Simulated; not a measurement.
Worked example: relaxation of cell and atoms of NaBr (Fm-3m, 2 atoms in the cell).

Method of the run: PBE (plane waves, PAW).

```yaml
crystal:
  lattice:
    - [0.00000, 2.96450, 2.96450]
    - [2.96450, 0.00000, 2.96450]
    - [2.96450, 2.96450, 0.00000]
  atoms:
    - { symbol: Na, position: [0.00000, 0.00000, 0.00000] }
    - { symbol: Br, position: [0.50000, 0.50000, 0.50000] }
```

Reference input (self-consistent single point, DFT, PBE, plane waves, default PAW files): kpoints.mp_grid.grid = 5 5 5; hamiltonian.xc = pbe; hamiltonian.pseudopotentials = {kind: paw} (the program's default PAW files); scf.occupations.method = fermi_dirac; scf.occupations.width = 0.0007 Ry. This run's input differs from it in these lines:

```diff
@@ -16,2 +16,4 @@
   occupations: { method: fermi_dirac, width: 0.0007 Ry }
+relax:
+  cell: {}
 output:
```

Output (repeated stretches shortened):

```
   [... SCF lines of the steps left out ...]
relax step   1: F+E_penalty+E_count = -4272.75343714 eV  Δ(F+E_penalty+E_count) = +0.000e0 eV  max|allowed force component| = 1.119e-29 eV/Å  Δτ_max = 0.0000 Å  P = +1.182 GPa  Ω = 52.106 Å³  (8 SCF iters, dr2 threshold 1.00e-7 eV, accepted)
relax step   2: F+E_penalty+E_count = -4272.76188404 eV  Δ(F+E_penalty+E_count) = -8.447e-3 eV  max|allowed force component| = 2.685e-29 eV/Å  Δτ_max = 0.0000 Å  P = +0.442 GPa  Ω = 53.813 Å³  energy of the carried Pulay correction = -8.345e-5 eV  [...]
relax step   3: F+E_penalty+E_count = -4272.76341536 eV  Δ(F+E_penalty+E_count) = -1.531e-3 eV  max|allowed force component| = 3.956e-30 eV/Å  Δτ_max = 0.0000 Å  P = +0.038 GPa  Ω = 54.885 Å³  energy of the carried Pulay correction = -1.345e-4 eV  [...]
relax step   4: F+E_penalty+E_count = -4272.76352437 eV  Δ(F+E_penalty+E_count) = -1.090e-4 eV  max|allowed force component| = 7.963e-30 eV/Å  Δτ_max = 0.0000 Å  P = +0.034 GPa  Ω = 54.885 Å³  stress off target by 3.45e-2 GPa  SCF on the basis [...]
basis re-selected at this cell: Δ(F+E_penalty+E_count) = -1.090e-4 eV, ΔP = -0.004 GPa vs the last step
the relaxation is at rest under the 48 symmetry operations that the run kept from its start: a minimum is not shown …
Free energy (F): -4272.763524 eV
Internal energy: -4272.763524 eV  (E = F + TS)
E sigma→0 (E₀):  -4272.763524 eV
Fermi energy:    3.250857 eV
--- Forces (eV/Å), atoms counted from 1 ---
  atom   1  Na    -0.00000000     0.00000000     0.00000000
  atom   2  Br     0.00000000    -0.00000000     0.00000000
   [... lines left out ...]
  cell:  # Å, volume = 54.8854 Å³
    - [1.4075731822246799e-33, 3.0163082517787556, 3.0163082517787556]
    - [3.0163082517787556, -8.343671703866528e-34, 3.0163082517787556]
    - [3.0163082517787556, 3.0163082517787556, -3.566993841654184e-34]
  atoms:
    - { symbol: Na, position: [3.722032786799844e-36, -2.7069329359183467e-36, -3.383666169855636e-36] }
    - { symbol: Br, position: [0.5, 0.5, 0.5] }
```

The run converged. 

Summary of the result:
- Free energy E − TS (on the zero of these files) = -4272.7635 eV
- Top of the valence band (on the code's own zero) = 1.21 eV
- Gap on the k-point mesh = 4.07 eV
- Pressure = 0.03 GPa
- Final cell = a = 4.266 Å, b = 4.266 Å, c = 4.266 Å, α = 60.00°, β = 60.00°, γ = 60.00°
- Final volume per atom = 27.44 Å³
- Relaxation steps = 4

The starting cell comes from a database of computed structures (which also holds hypothetical and non-ambient phases and stackings), without a prior relaxation at this level. Its lattice was rescaled by a random factor within 2.5 % of one. The relaxation keeps the symmetry of its start, so its end need not be a minimum. The program's pressure includes its estimate of the finite-basis (Pulay) stress.

Keys are those of the program.
